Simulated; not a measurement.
Consider ZrIr in the CsCl type structure (space group Pm-3m, No. 221; relaxed with 0.1 eV smearing).

```xyz
2
Lattice="3.2690 0.0000 0.0000 0.0000 3.2690 0.0000 0.0000 0.0000 3.2690" Properties=species:S:1:pos:R:3 pbc="T T T"
Zr     1.6345     1.6345     1.6345
Ir     0.0000     0.0000     0.0000
```

Cartesian axes are those of the cell as printed.

Calculations: PBEsol (PAW, without spin-orbit coupling).

For the base:

```
Quantity                          Value
-----------------------------  --------
Shortest interatomic distance  283.1 pm
```

Now apply this change: the cell is stretched by 4.91 % along z with no lateral relaxation; the atoms relax in the strained cell.

**Question.** What does the calculation give for the shortest interatomic distance, energy relative to the base and stress after the change?

**Answer.** The shortest interatomic distance rises by 4.7 pm, from 283.1 pm to 287.8 pm; the energy rises by 24 meV/atom; the stress (xx, yy, zz, yz, xz, xy; compression positive) is (-9.2, -9.2, -9.0, 0.0, 0.0, 0.0) GPa.

No phonon test of stability was made. The final runs are not spin-polarised. An odd electron count without spin: ZrIr.
